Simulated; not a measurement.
An input (PBEsol, PAW, cutoff 420 eV, no spin-orbit coupling):

Input:
```yaml
crystal:
  lattice:
    - [3.7366536996, 0, 0]
    - [0, 3.7366536996, 0]
    - [0, 0, 6.1627393588]
  atoms:
    - { symbol: Bi, position: [0, 0.5, 0.7898399234] }
    - { symbol: Bi, position: [0.5, 0, 0.2101600766] }
    - { symbol: O, position: [0, 0, 0] }
    - { symbol: O, position: [0.5, 0.5, 0] }
    - { symbol: F, position: [0.5, 0, 0.6494462874] }
    - { symbol: F, position: [0, 0.5, 0.3505537126] }
basis: { ecutwfc: 420, ecutrho_ratio: 4, xc_grid: 2, fft_grid_basis: typed }
kpoints: { mp_grid: { grid: [13, 13, 8] } }
hamiltonian:
  xc: pbesol
  dispersion: none
  pseudopotentials: { kind: paw }
total_charge: -0.860477
scf: { occupations: { method: fermi_dirac, width: 0.0259 }, convergence: { dr2_threshold: 0.0000000006 } }
relax: { f_tol: 0.005, max_steps: 30 }
output: { forces: true, stress: true }
checkpoint: { write: state.ck, write_every: 1000 }
```

Question: Which symmetry and how many k-points will the program report, and about how many plane waves at Γ?

Answer: Space group P4/nmm (ITA 129) with 16 operations, k-points 140 of 1352, and 1685 plane waves at Γ.

Charged cell with a jellium background: band edges are those of the host's band count, energies are not comparable with the neutral cell, and many-body gap narrowing is missing. No phonon test of stability was made. The cell was made from BiOF (space group P4/nmm, No. 129) by this change: electrons 1.0×10^22 cm⁻³.
